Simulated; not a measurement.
## ZnInGaO4: pressure 2.1 GPa

The reference is an ordered model of ZnInGaO4 (space group R3m, No. 160; a = 3.315 Å, c = 25.751 Å (hexagonal axes)), with Ga and Zn in separate layers. In the real crystal they share their sites at random.

Now apply this change: a hydrostatic pressure of 2.1 GPa.

Calculations: PBEsol (PAW, no spin-orbit coupling). Γ-centred 12×12×12 mesh, Fermi–Dirac width 0.05 eV.

```tsv
quantity	base	changed	shift
density	6.38 g/cm³	6.46 g/cm³	+0.08 g/cm³
lattice parameter a	3.315 Å	3.302 Å	-0.013 Å
c/a ratio	7.769	7.767	-0.002
shortest interatomic distance	1.914 Å	1.906 Å	-0.0074 Å
enthalpy H = E + PV relative to the base's energy	–	+0.15 eV/atom	–
band gap	1.17 eV	1.22 eV	+0.05 eV
gap character	direct at Γ	direct at Γ	–
electron mass	0.18 mₑ along c, 0.19 mₑ across (at Γ)	0.19 mₑ along c, 0.20 mₑ across (at Γ)	–
```

Final structure:

```
ZnInGaO4
1.0
    1.65096     0.95318     8.54844
   -1.65096     0.95318     8.54844
    0.00000    -1.90636     8.54844
In Ga Zn O
1 1 1 4
Cartesian
  0.00000   0.00000  25.57112
  0.00000   0.00000   5.45815
  0.00000   0.00000  20.03715
  0.00000   0.00000   3.49222
  0.00000   0.00000  22.53797
  0.00000   0.00000   7.40494
  0.00000   0.00000  18.07968
```

Cost of the whole job for the changed cell (relaxation, final SCF and bands): roughly 7 core-minutes.

Load acts through the strain it causes; cell and atoms are relaxed under it. Masses are band curvatures over ±0.01 Å⁻¹ around the edge. Whether these cells are dynamically stable was not tested.
